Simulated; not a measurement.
Consider this model of amorphous Zr₂₀O₄₁Mg.

```yaml
crystal:
  lattice:
    - [9.20054, -0.13562, 0.13241]
    - [-0.13562, 9.16457, -0.07019]
    - [0.13241, -0.07019, 9.42527]
  atoms:
    - { symbol: Zr, position: [0.03202, 0.13329, 0.42819] }
    - { symbol: Zr, position: [0.56414, 0.67426, 0.45296] }
    - { symbol: Zr, position: [0.72857, 0.99495, 0.28666] }
    - { symbol: Zr, position: [0.57071, 0.30739, 0.98954] }
    - { symbol: Zr, position: [0.16319, 0.49045, 0.54504] }
    - { symbol: Zr, position: [0.51267, 0.97704, 0.85108] }
    - { symbol: Zr, position: [0.86165, 0.09456, 0.79689] }
    - { symbol: Zr, position: [0.24573, 0.39029, 0.17398] }
    - { symbol: Zr, position: [0.79574, 0.44156, 0.31693] }
    - { symbol: Zr, position: [0.10690, 0.88000, 0.93761] }
    - { symbol: Zr, position: [0.40132, 0.60500, 0.82206] }
    - { symbol: Zr, position: [0.24580, 0.85621, 0.60670] }
    - { symbol: Zr, position: [0.94995, 0.46885, 0.98609] }
    - { symbol: Zr, position: [0.52079, 0.20537, 0.55256] }
    - { symbol: Zr, position: [0.22137, 0.26442, 0.78641] }
    - { symbol: Zr, position: [0.49477, 0.73528, 0.13380] }
    - { symbol: Zr, position: [0.03500, 0.72874, 0.25260] }
    - { symbol: Zr, position: [0.33935, 0.03537, 0.24967] }
    - { symbol: Zr, position: [0.77099, 0.44738, 0.68288] }
    - { symbol: Zr, position: [0.88048, 0.80218, 0.55242] }
    - { symbol: O, position: [0.35655, 0.56729, 0.04197] }
    - { symbol: O, position: [0.17284, 0.88597, 0.15160] }
    - { symbol: O, position: [0.70089, 0.84117, 0.13885] }
    - { symbol: O, position: [0.69253, 0.22080, 0.67389] }
    - { symbol: O, position: [0.30603, 0.82927, 0.82854] }
    - { symbol: O, position: [0.04832, 0.80476, 0.71407] }
    - { symbol: O, position: [0.00932, 0.69260, 0.03056] }
    - { symbol: O, position: [0.27381, 0.48693, 0.36241] }
    - { symbol: O, position: [0.58573, 0.58151, 0.25826] }
    - { symbol: O, position: [0.21676, 0.00154, 0.44928] }
    - { symbol: O, position: [0.19974, 0.50471, 0.76434] }
    - { symbol: O, position: [0.93932, 0.92433, 0.33585] }
    - { symbol: O, position: [0.42813, 0.27178, 0.14915] }
    - { symbol: O, position: [0.67203, 0.12645, 0.95331] }
    - { symbol: O, position: [0.76048, 0.39970, 0.09790] }
    - { symbol: O, position: [0.53472, 0.10729, 0.35261] }
    - { symbol: O, position: [0.84368, 0.20549, 0.33189] }
    - { symbol: O, position: [0.01831, 0.48762, 0.21204] }
    - { symbol: O, position: [0.17399, 0.19017, 0.25652] }
    - { symbol: O, position: [0.90944, 0.95838, 0.96030] }
    - { symbol: O, position: [0.71207, 0.92249, 0.76472] }
    - { symbol: O, position: [0.84137, 0.66089, 0.35334] }
    - { symbol: O, position: [0.83518, 0.58541, 0.84821] }
    - { symbol: O, position: [0.14076, 0.34522, 0.98541] }
    - { symbol: O, position: [0.93245, 0.46548, 0.52784] }
    - { symbol: O, position: [0.11208, 0.07569, 0.81356] }
    - { symbol: O, position: [0.55150, 0.74863, 0.91288] }
    - { symbol: O, position: [0.36476, 0.33434, 0.61264] }
    - { symbol: O, position: [0.10681, 0.26903, 0.58140] }
    - { symbol: O, position: [0.56059, 0.45668, 0.82649] }
    - { symbol: O, position: [0.10578, 0.71384, 0.46579] }
    - { symbol: O, position: [0.63943, 0.42048, 0.48075] }
    - { symbol: O, position: [0.38117, 0.67099, 0.59656] }
    - { symbol: O, position: [0.40705, 0.19024, 0.87009] }
    - { symbol: O, position: [0.71221, 0.66046, 0.61570] }
    - { symbol: O, position: [0.43099, 0.00948, 0.64564] }
    - { symbol: O, position: [0.67996, 0.87446, 0.45602] }
    - { symbol: O, position: [0.90401, 0.31869, 0.82207] }
    - { symbol: O, position: [0.91893, 0.02481, 0.59041] }
    - { symbol: O, position: [0.42407, 0.81548, 0.32468] }
    - { symbol: O, position: [0.43983, 0.95922, 0.07276] }
    - { symbol: Mg, position: [0.77366, 0.78176, 0.92593] }
```

Methods: PBE, scalar-relativistic without spin-orbit coupling; r2SCAN, scalar-relativistic without spin-orbit coupling; HSE06, scalar-relativistic without spin-orbit coupling. Neutral PBE cell, which sets geometry, pressure and energy: sampling: a 2×2×2 Γ-centred mesh; Fermi-Dirac width 0.02 eV; no spin polarisation. Exact exchange is cut at the faces of this 9 Å cell, which leaves hybrid gaps a finite-size error.

The cell was made by melting and quenching with the CHGNet potential and then relaxed with DFT. O atoms were pushed apart during the dynamics, to hinder bonds among them. The hot cell started wider than the set density and was brought back towards it in steps. It is the lowest in DFT energy of 2 quenches. It is a model cell: composition and starting density were chosen by hand, and all elements were melted together. No dispersion term was used. Cooling ran many orders faster than in experiment, which tends to leave more defects and strain. Values belong to this one cell and scatter from quench to quench. The volume was held where the preparation left it and the shape relaxed.

**Question.** Give the pressure, the energy against reference phases and the spacing of the highest filled and lowest empty levels.

**Answer.** 
```yaml
Pressure on a 2×2×2 Γ-centred mesh: -1.52 GPa
Largest force and stress component on that mesh (the relaxation ran on the zone centre alone): 0.08 eV/Å and 1.6 GPa
Energy relative to monoclinic ZrO2 + rock-salt MgO (lowest mix at this level among the phases computed, not always the ambient ones): 0.181 eV/atom
Level gap on a 2×2×2 Γ-centred mesh (PBE): 3.27 eV
Level gap at the zone centre (PBE): 3.31 eV
Level gap at the zone centre (r2SCAN): 3.75 eV
Level gap at the zone centre (HSE06): 4.82 eV
Distance between the nearest levels spread over more than a fifth of the atoms or a third of the atoms of their main element (six at least) (PBE, zone centre): 3.67 eV
```

**Question.** At PBE and the zone centre, how localised are the states just below and above the Fermi level (participation number: the atoms over which a state spreads)?

**Answer.** The highest filled state is spread over 7.3 atoms' worth, largest on O49, with weights by element (charge in smoothed Voronoi cells) O 0.94, Zr 0.06, Mg 0.00. The lowest empty state is spread over 13.8 atoms' worth, largest on Zr11, with weights by element (charge in smoothed Voronoi cells) Zr 0.65, O 0.35, Mg 0.00.

At PBE the levels at the filled edge of the gap are localised (band-tail or defect states), and the nearest spread-out levels lie 3.7 eV apart at the zone centre.

Bonds are counted up to Zr-Zr 3.41 Å, Zr-O 2.82 Å, Zr-Mg 3.30 Å, O-O 1.58 Å, O-Mg 2.48 Å, Mg-Mg 3.19 Å. Two cations that share two anions don't count as bonded, nor two that share one unless they lie closer than Zr-Zr 3.32 Å, Zr-Mg 3.21 Å, Mg-Mg 3.10 Å.

Added carriers, by PBE, scalar-relativistic without spin-orbit coupling on the zone centre alone. Charged cells keep the cell fixed and stand in a uniform background, with no image correction, at a width of 0.01 eV; where the count is odd the moment is locked at 1 μB, unless the neutral cell bore moments. Each starts from the undistorted neutral geometry alone. PBE's self-interaction favours spread-out carriers, so it can miss traps that a hybrid finds.

**Question.** What happens at PBE when the cell takes an extra electron and the atoms relax?

**Answer.** Relaxation lowers the charged cell by 0.35 eV. The largest moves are O48 0.34 Å, O45 0.22 Å, Zr11 0.21 Å, O46 0.20 Å. The level that holds the added charge spreads over 7.5 atoms' worth, most on Zr11 (weight 0.30): a partly localised carrier. Bonds formed: Zr11-O48. Made neutral again at that geometry, the cell lies +0.62 eV from the neutral start.

**Question.** What happens at PBE when the cell takes a hole and the atoms relax?

**Answer.** Relaxation lowers the charged cell by 0.34 eV. The largest moves are O49 0.20 Å, O48 0.17 Å, O42 0.14 Å, Zr5 0.14 Å. The level that was emptied spreads over 4.0 atoms' worth, most on O45 (weight 0.39): a localised (trapped) carrier, which neighbours of that atom can share. No bond crosses its cut-off with a change of over 0.15 Å (metal-metal contacts aside). Made neutral again at that geometry, the cell lies +0.75 eV from the neutral start.
